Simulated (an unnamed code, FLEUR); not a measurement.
An unnamed-code input for a self-consistent single point of Rb3Bi (Fm-3m, 4 atoms in the cell) (DFT, LDA (PW92), plane waves, PAW files made with PBE):

Unnamed-code input:
```yaml
crystal:
  lattice:
    - [0.00000000, 4.42134900, 4.42134900]
    - [4.42134900, 0.00000000, 4.42134900]
    - [4.42134900, 4.42134900, 0.00000000]
  atoms:
    - { symbol: Rb, position_ang: [6.63202350, 6.63202350, 6.63202350] }
    - { symbol: Rb, position_ang: [2.21067450, 2.21067450, 2.21067450] }
    - { symbol: Rb, position_ang: [4.42134900, 4.42134900, 4.42134900] }
    - { symbol: Bi, position_ang: [0.00000000, 0.00000000, 0.00000000] }
kpoints:
  mp_grid:
    grid: [9, 9, 9]
hamiltonian:
  xc: lda
  pseudopotentials:
    paw: { folder: ./paw }
    kind: paw
scf:
  occupations:
    method: fermi_dirac
    width: 0.1
output:
  forces: true
  eigenvalues: true
  stress: true
```

Task: Write the same calculation as an input for FLEUR.

Result: One input that does it, except for the stress, which this FLEUR run doesn't give (others would too):

Input of the input generator:

```
Rb3Bi FLAPW
&input film=f /
0.0000000000 0.7071067812 0.7071067812
0.7071067812 -0.0000000000 0.7071067812
0.7071067812 0.7071067812 -0.0000000000
11.8159504812
1.0 1.0 1.0

4
37 0.7500000000 0.7500000000 0.7500000000
37 0.2500000000 0.2500000000 0.2500000000
37 0.5000000000 0.5000000000 0.5000000000
83 0.0000000000 0.0000000000 0.0000000000

&comp jspins=1 /
&exco xctyp='vwn' /
&kpt div1=9 div2=9 div3=9 /
&end /
```

```xml
<?xml version="1.0" encoding="UTF-8" standalone="no"?>
<fleurInput fleurInputVersion="0.39">
   <comment>
      Rb3Bi FLAPW                                                                                         
   </comment>
   <calculationSetup>
      <cutoffs Kmax="3.8" Gmax="15.2" GmaxXC="15.2" numbands="0"/>
      <scfLoop itmax="100" minDistance="0.00001" maxIterBroyd="15" imix="Anderson" alpha="0.05" precondParam="0.0" spinf="2.0"/>
      <coreElectrons ctail="T" frcor="F" kcrel="0" coretail_lmax="0"/>
      <xcFunctional name="vwn" relativisticCorrections="F"/>
      <magnetism jspins="1"/>
      <soc l_soc="F" theta="0.0" phi="0.0" spav="F"/>
      <expertModes spex="0" secvar="F"/>
      <geometryOptimization l_f="T" forcealpha="1.0" forcemix="BFGS" epsdisp="0.00001" epsforce="0.00001"/>
      <ldaU l_linMix="F" mixParam="0.05" spinf="1.0"/>
   </calculationSetup>
   <cell>
      <bzIntegration valenceElectrons="42.0" mode="hist" fermiSmearingEnergy="0.00367493">
         <kPointListSelection listName="default-1"/>
         <!-- k-points included here -->
         <xi:include xmlns:xi="http://www.w3.org/2001/XInclude" href="kpts.xml"> </xi:include>
      </bzIntegration>
      <!-- symmetry operations included here -->
      <xi:include xmlns:xi="http://www.w3.org/2001/XInclude" href="sym.xml"> </xi:include>
      <bulkLattice scale="1.0">
         <bravaisMatrix>
            <row-1>    0.0000000000000000     8.3551387115799240     8.3551387115799240</row-1>
            <row-2>    8.3551387115799240     0.0000000000000000     8.3551387115799240</row-2>
            <row-3>    8.3551387115799240     8.3551387115799240     0.0000000000000000</row-3>
         </bravaisMatrix>
      </bulkLattice>
   </cell>
   <atomSpecies>
      <species name="Rubidium (Rb)" element="Rb" atomicNumber="37">
         <mtSphere radius="2.68" gridPoints="925" logIncrement="0.014"/>
         <atomicCutoffs lmax="10" lnonsphr="8"/>
         <electronConfig flipSpins="F">
            <coreConfig>(1s1/2) (2s1/2) (2p1/2) (2p3/2) (3s1/2) (3p1/2) (3p3/2) (3d3/2) (3d5/2)</coreConfig>
            <valenceConfig>(4s1/2) (4p1/2) (4p3/2) (5s1/2)</valenceConfig>
            <stateOccupation state="(5s1/2)" spinUp="0.5" spinDown="0.5"/>
         </electronConfig>
         <energyParameters s="5" p="5" d="4" f="4"/>
         <lo type="SCLO" l="0" n="4" eDeriv="0"/>
         <lo type="SCLO" l="1" n="4" eDeriv="0"/>
      </species>
      <species name="Bismuth (Bi)" element="Bi" atomicNumber="83">
         <mtSphere radius="2.68" gridPoints="925" logIncrement="0.015"/>
         <atomicCutoffs lmax="10" lnonsphr="8"/>
         <electronConfig flipSpins="F">
            <coreConfig>(1s1/2) (2s1/2) (2p1/2) (2p3/2) (3s1/2) (3p1/2) (3p3/2) (4s1/2) (3d3/2) (3d5/2) (4p1/2) (4p3/2) (5s1/2) (4d3/2) (4d5/2) (5p1/2) (5p3/2) (4f5/2) (4f7/2)</coreConfig>
            <valenceConfig>(6s1/2) (5d3/2) (5d5/2) (6p1/2) (6p3/2)</valenceConfig>
            <stateOccupation state="(6p1/2)" spinUp="0.5" spinDown="0.5"/>
            <stateOccupation state="(6p3/2)" spinUp="1.0" spinDown="1.0"/>
         </electronConfig>
         <energyParameters s="6" p="6" d="6" f="5"/>
         <lo type="SCLO" l="2" n="5" eDeriv="0"/>
      </species>
   </atomSpecies>
   <atomGroups>
      <atomGroup species="Rubidium (Rb)">
         <relPos label="                   1">-1.000/4.000 -1.000/4.000 -1.000/4.000</relPos>
         <relPos label="                   2">1.000/4.000 1.000/4.000 1.000/4.000</relPos>
         <force calculate="T" relaxXYZ="TTT"/>
      </atomGroup>
      <atomGroup species="Rubidium (Rb)">
         <relPos label="                   3">1.000/2.000 1.000/2.000 1.000/2.000</relPos>
         <force calculate="T" relaxXYZ="TTT"/>
      </atomGroup>
      <atomGroup species="Bismuth (Bi)">
         <relPos label="                   4">.0000000000 .0000000000 .0000000000</relPos>
         <force calculate="T" relaxXYZ="TTT"/>
      </atomGroup>
   </atomGroups>
   <output dos="F" band="F" slice="F">
      <checks vchk="F" cdinf="F"/>
      <bandDOS minEnergy="-.5*Htr" maxEnergy="0.5*Htr" sigma="0.015" storeEVData="T"/>
      <vacuumDOS vacdos="F" integ="F" star="F" nstars="0" locx1="0.0" locy1="0.0" locx2="0.0" locy2="0.0" nstm="0" tworkf="0.0"/>
      <unfoldingBand unfoldBand="F" supercellX="1" supercellY="1" supercellZ="1"/>
      <plotting iplot="0" polar="F">
         <plot TwoD="T" vec1="  1.0  0.0  0.0" vec2="  0.0  1.0  0.0" vec3="  0.0  0.0  1.0" zero="  0.0  0.0  0.0" file="plot"/>
      </plotting>
      <chargeDensitySlicing numkpt="0" minEigenval="0.0" maxEigenval="0.0" nnne="0" pallst="F"/>
      <specialOutput eonly="F"/>
      <magneticCircularDichroism mcd="F" energyLo="-10.0" energyUp="0.0"/>
   </output>
  <!-- We include the file relax.xml here to enable relaxations (see documentation) -->
  <xi:include xmlns:xi="http://www.w3.org/2001/XInclude" href="relax.xml"> <xi:fallback/> </xi:include>
</fleurInput>
```

Basis, cutoffs, solver keys and any potentials are the target program's own. This input uses DFT, LDA (Vosko-Wilk-Nusair), all-electron FLAPW (FLEUR), scalar-relativistic valence. LDA parametrisations can differ slightly between programs.

The starting cell comes from a database of computed structures (which also holds hypothetical and non-ambient phases and stackings), without a prior relaxation at this level. Its lattice was rescaled by a random factor within 2.5 % of one.
